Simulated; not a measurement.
Rb2NaCrF6: response to strain

Take Rb2NaCrF6 (space group Fm-3m, No. 225; a = 8.3947 Å; ferromagnetic) as the base. Axes: x, y, z lie along the cube axes.

Strains are applied to the cell and any free atomic positions relax; under biaxial strain the out-of-plane vector relaxes too; under stress the whole cell relaxes.

Method: plane-wave PAW DFT at the r2SCAN level (unnamed code 500 eV), no spin-orbit coupling, earlier PAW set.

Notes on the quantities. energy relative to the base: free energy F.

```tsv
change	energy relative to the base	volume per atom	band gap	gap character
base	0 meV/atom	14.79 Å³	3.58 eV	direct at X
biaxial strain −0.92 %, plane normal [001], relaxed out of plane	+0.8 meV/atom	14.60 Å³	3.57 eV	indirect, X → M
biaxial strain +0.99 %, plane normal [001], relaxed out of plane	+0.9 meV/atom	15.00 Å³	3.55 eV	direct at X
biaxial strain +0.70 %, plane normal [111], relaxed out of plane	+0.4 meV/atom	14.92 Å³	3.57 eV	direct at F
isotropic strain +1.26 %	+3.0 meV/atom	15.36 Å³	3.55 eV	direct at X
uniaxial strain ε_xx = +2.75 %	+2.8 meV/atom	15.20 Å³	3.51 eV	indirect, X → M
uniaxial strain ε_yy = −4.83 %	+12 meV/atom	14.08 Å³	3.56 eV	direct at X
uniaxial stress, 8 GPa compression along z	+22 meV/atom	14.32 Å³	3.49 eV	direct at X
```

Beyond what the load breaks, stability against distortions was not tested. No Hubbard U is applied and the magnetic state is the run's own (Rb2NaCrF6 ferromagnetic); other magnetic orders, which need larger cells, were not tried and can change the gap. k-point labels follow each cell's own Brillouin zone.
